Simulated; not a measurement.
## (AlP)n/(MgS)m (11-20) superlattices, wurtzite type

Atoms and period relaxed at a fixed in-plane lattice; gaps on the mesh and listed points. Materials are held in the type named, stable or not.

Computed with PBE (plane waves to 420 eV, PAW). No spin–orbit coupling; PBE gaps are too small against experiment.

```json
[
 {"n/m": "(1) 3/3", "in-plane lattice": "AlP", "period (Å)": "12.11", "PBE gap (eV)": "2.42"},
 {"n/m": "(2) 4/2", "in-plane lattice": "AlP", "period (Å)": "…", "PBE gap (eV)": "…"},
 {"n/m": "(3) 7/7", "in-plane lattice": "AlP", "period (Å)": "28.26", "PBE gap (eV)": "2.23"},
 {"n/m": "(4) 1/1", "in-plane lattice": "MgS", "period (Å)": "3.94", "PBE gap (eV)": "1.16"},
 {"n/m": "(5) 3/1", "in-plane lattice": "MgS", "period (Å)": "7.75", "PBE gap (eV)": "2.02"},
 {"n/m": "(6) 7/7", "in-plane lattice": "MgS", "period (Å)": "27.54", "PBE gap (eV)": "2.24"}
]
```

What belongs in the gaps?


- (2) 4/2, period (Å): 11.95
- (2) 4/2, PBE gap (eV): 2.49
